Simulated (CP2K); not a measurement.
Input and output of a self-consistent single point for a (111) slab of BaF2 (cut from a parent of space group no. 225; 6 atoms in the cell) (CP2K).

Level of theory: PBE, GPW, DZVP-MOLOPT-SR-GTH basis, GTH-PBE potentials (GTH_POTENTIALS) (CP2K).

```yaml
crystal:
  lattice:
    - [4.37091, 0.00000, 0.00000]
    - [2.18546, 3.78532, 0.00000]
    - [0.00000, 0.00000, 19.35318]
  atoms:
    - { symbol: Ba, position: [0.00000, 0.00000, 0.40780] }
    - { symbol: Ba, position: [0.33333, 0.33333, 0.59220] }
    - { symbol: F, position: [0.66667, 0.66667, 0.36170] }
    - { symbol: F, position: [0.33333, 0.33333, 0.45390] }
    - { symbol: F, position: [0.00000, 0.00000, 0.54610] }
    - { symbol: F, position: [0.66667, 0.66667, 0.63830] }
```

Reference input (self-consistent single point, DFT PBE, GPW, DZVP-MOLOPT-SR-GTH basis, GTH-PBE potentials (GTH_POTENTIALS)): CUTOFF = 550 Ry; REL_CUTOFF = 60 Ry; SMEAR/METHOD = FERMI_DIRAC; ELECTRONIC_TEMPERATURE = 116.05 K; KPOINTS/SCHEME = MONKHORST-PACK 3 3 1; XC_FUNCTIONAL = PBE; Ba/BASIS_SET = DZVP-MOLOPT-SR-GTH; Ba/POTENTIAL = GTH-PBE-q10; F/BASIS_SET = DZVP-MOLOPT-SR-GTH; F/POTENTIAL = GTH-PBE-q7; METHOD = GPW; EPS_DEFAULT = 1e-10. This run's input differs from it in these lines:

```diff
@@ -39,3 +39,4 @@
     &KPOINTS
-      SCHEME MONKHORST-PACK 3 3 1
+      SCHEME MONKHORST-PACK 8 8 1
+      GAMMA_CENTERED T
     &END KPOINTS
```

Output, abridged:

```
 SCF WAVEFUNCTION OPTIMIZATION

  Step     Update method      Time    Convergence         Total energy    Change
     1 NoMix/Diag. 0.30E+00      -     1.89946776      -148.2792444560 -1.48E+02
     2 Broy./Diag. 0.30E+00      -     0.08870079      -142.1155340422  6.16E+00
     3 Broy./Diag. 0.30E+00      -     0.02721442      -147.3283667098 -5.21E+00
     4 Broy./Diag. 0.30E+00      -     0.00757531      -148.1883430008 -8.60E-01
     5 Broy./Diag. 0.30E+00      -     0.00782513      -147.9536426223  2.35E-01
     6 Broy./Diag. 0.30E+00      -     0.00305645      -148.3527600896 -3.99E-01
   [... 11 lines left out ...]
    18 Broy./Diag. 0.30E+00      -     0.00000340      -148.4335420057 -4.01E-05
    19 Broy./Diag. 0.30E+00      -     0.00000079      -148.4335266095  1.54E-05
    20 Broy./Diag. 0.30E+00      -     0.00000070      -148.4335269833 -3.74E-07
    21 Broy./Diag. 0.30E+00      -     0.00000007      -148.4335251444  1.84E-06
  *** SCF run converged in    21 steps ***

  Overlap energy of the core charge distribution:               0.00000000000000
  Self energy of the core charge distribution:               -361.72928339829514
  Core Hamiltonian energy:                                     93.07945009353143
  Hartree energy:                                             146.61767214844667
  Exchange-correlation energy:                                -26.40136398810413
  Electronic entropic energy:                                  -0.00000000000000
  Fermi energy:                                                -0.10401615796265

  Total energy:                                              -148.43352514442117
  Total energy (extrapolated to T->0):                       -148.43352514442117

                     Mulliken Population Analysis

   [... lines left out ...]

 STRESS| Analytical stress tensor [bar]
 STRESS|                        x                   y                   z
 STRESS|      x        2.09934465594E+03   3.98603703642E+01   2.04926608625E+00
 STRESS|      y        3.98603703642E+01   2.05332297621E+03   1.18198404244E+00
 STRESS|      z        2.04926608625E+00   1.18198404244E+00   3.84064644729E+03
 STRESS| 1/3 Trace                                             2.66443802648E+03
```

The run converged in 21 iterations. Against the reference run the free energy is nearly the same (within 1 meV/atom), the largest force moves little (0.417 to 0.419 eV/Å) and the gap on the mesh goes from 6.398 to 6.385 eV.

The starting cell has typed, rounded lattice constants, without a prior relaxation at this level. The slab is cut from that crystal, and its faces are unrelaxed. Its lattice was rescaled by up to half a per cent. Spin polarisation is off, though cut faces can carry moments; a gap of a slab can lie between surface states. Values carry the incompleteness of an atom-centred basis.

Cost on one core of a shared machine: roughly 60 s.
